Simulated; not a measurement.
**A computed series for Zr: response to strain**

Base system: Zr in the hcp (Mg type) structure (space group P6_3/mmc, No. 194; a = 3.230 Å, c = 5.179 Å; relaxed with 0.1 eV smearing). Axes: x lies along a and z along c of the hexagonal cell.

Strains are applied to the cell and any free atomic positions relax; under biaxial strain the out-of-plane vector relaxes too.

Calculations: PBE, scalar-relativistic without spin-orbit coupling.

Notes on the quantities. energy relative to the base: free energy F; pressure: mean of the normal stresses, compression positive.

```csv
change,energy relative to the base,pressure,shortest interatomic distance
base,0 meV/atom,0.0 GPa,3.191 Å
"biaxial strain −2.52 %, plane normal [001], relaxed out of plane",–,2.5 GPa,3.149 Å
isotropic strain +0.89 %,+4.8 meV/atom,…,3.220 Å
isotropic strain +1.25 %,+9.3 meV/atom,-3.3 GPa,3.231 Å
isotropic strain +4.03 %,…,-9.0 GPa,3.320 Å
uniaxial strain ε_xx = −5.23 %,+28 meV/atom,5.0 GPa,3.061 Å
uniaxial strain ε_xx = +5.71 %,+28 meV/atom,-4.7 GPa,3.210 Å
uniaxial strain ε_zz = +1.29 %,+1.9 meV/atom,-1.2 GPa,3.218 Å
tensor shear ε_xy = −2.07 %,+4.0 meV/atom,0.0 GPa,3.163 Å
```

Question: Complete the table.

Answer: 
- isotropic strain +0.89 %, pressure: -2.4 GPa
- isotropic strain +4.03 %, energy relative to the base: +91 meV/atom

Whether these cells are dynamically stable was not tested. All final runs are without spin polarisation.
